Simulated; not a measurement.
# Response to strain in KNbO3

Take KNbO3 in the cubic perovskite structure (space group Pm-3m, No. 221; a = 3.996 Å) as the base. Axes: x, y, z lie along the cube axes.

Strains are applied to the cell and any free atomic positions relax; under biaxial strain the out-of-plane vector relaxes too.

Calculations: Kohn–Sham DFT with the r2SCAN functional, run with PAW and 500 eV plane waves, no spin-orbit coupling.

Candidates:
(a) strain tensor (xx, yy, zz, yz, xz, xy) = (+2.86, +1.15, −1.99, +1.13, −0.43, +0.83) %
(b) isotropic strain +1.50 %
(c) biaxial strain −0.99 %, plane normal [001], relaxed out of plane

Base values:

Band gap: 1.95 eV

### Question
Order them by band gap, lowest first.

### Answer
(a) strain tensor (xx, yy, zz, yz, xz, xy) = (+2.86, +1.15, −1.99, +1.13, −0.43, +0.83) % (1.80 eV), (b) isotropic strain +1.50 % (1.84 eV), (c) biaxial strain −0.99 %, plane normal [001], relaxed out of plane (1.97 eV)

No phonon test of stability was made. Many cubic perovskites are stable only at high temperature; tilts and polar distortions were not tested. This is not the structure that KNbO3 has at room temperature and ambient pressure.
